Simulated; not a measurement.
# PBE against r2SCAN: KBr, uniaxial stress, 1 GPa tension along z

The reference is KBr in the rock salt structure (space group Fm-3m, No. 225; a = 6.705 Å). Axes: x, y, z lie along the cube axes.

(Cell as relaxed with PBE.)

Levels (PAW): PBE (420 eV, scalar-relativistic without spin-orbit coupling); r2SCAN (500 eV, spin-orbit coupling left out).

Each level relaxes its own structure.

| base | PBE | r2SCAN |
|---|---|---|
| volume per atom | 37.68 Å³ | 36.07 Å³ |
| lattice parameter a | 6.705 Å | 6.608 Å |
| band gap | 4.31 eV | 5.07 eV |

Now apply this change: uniaxial stress, 1 GPa tension along z; all other stress components relax to zero.

```json
[
 {"quantity": "energy relative to the base (free energy F)", "PBE": "+6.5 meV/atom", "r2SCAN": "(withheld)"},
 {"quantity": "band gap", "PBE": "4.22 eV", "r2SCAN": "(withheld)"},
 {"quantity": "volume per atom", "PBE": "39.04 Å³", "r2SCAN": "(withheld)"},
 {"quantity": "shift of the gap caused by the change", "PBE": "-0.09 eV", "r2SCAN": "(withheld)"}
]
```

### Question
Predict the r2SCAN column.

### Answer

- energy relative to the base (free energy F), r2SCAN: +4.0 meV/atom
- band gap, r2SCAN: 4.98 eV
- volume per atom, r2SCAN: 37.04 Å³
- shift of the gap caused by the change, r2SCAN: -0.08 eV

PBE's energy relative to the base lies 2.5 meV/atom above r2SCAN's; PBE's band gap lies 0.765 eV below r2SCAN's; PBE's volume per atom lies 2.00 Å³ above r2SCAN's (5.4 %). Neither level is exact; r2SCAN is the comparison here, not a measurement.

Load acts through the strain it causes; cell and atoms are relaxed under it. Beyond what the load breaks, stability against distortions was not tested.
